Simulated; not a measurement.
Input:

```
YN
1.0
    3.45161     0.00000     0.00000
    0.00000     3.45161     0.00000
    1.72580    -1.72580     2.45941
Y N
1 1
Direct
  0.00000   0.00000   0.00000
  0.50000   0.50000   0.00000
```

No spin polarisation.

All numbers come from PBE (PAW, no spin-orbit coupling). k-mesh 12×12×12 (Γ-centred); smearing 0.05 eV (Fermi–Dirac).

Task: What gap character does the calculation give?

Result: Indirect, Γ → X.

Task: Estimate the mean in-plane stress (compression positive).

Result: +1.8 GPa.

Task: What electron mass does the calculation give?

Result: 1.3 mₑ along k, 0.11 mₑ across (at X).

The cells carry an imposed strain or load. Masses are band curvatures over ±0.01 Å⁻¹ around the edge. Along k means along the line from Γ to the band edge. Whether these cells are dynamically stable was not tested. The cell was made from YN in the rock salt structure (space group Fm-3m, No. 225) by this change: biaxial strain −0.50 %, plane normal [001], relaxed out of plane. A zero or small gap of YN can be the functional's error rather than a property of the material.
